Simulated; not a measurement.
Start from GaN in the wurtzite structure (space group P6_3mc, No. 186; a = 3.183 Å, c = 5.185 Å).

Perturbation: a negative pressure, −1 GPa.

Levels (PAW): PBEsol (420 eV, spin-orbit coupling left out); r2SCAN (500 eV, no SOC); HSE06 (420 eV, no SOC).

At the geometry relaxed with PBEsol, these levels gave the following band gaps, in shuffled order: (a) 2.31 eV, (b) 1.84 eV, (c) 3.15 eV.

Problem. Match each gap to its level.

Solution. (a) r2SCAN; (b) PBEsol; (c) HSE06.

Single points use the geometry relaxed with PBEsol. Load acts through the strain it causes; cell and atoms are relaxed under it. No phonon test of stability was made.
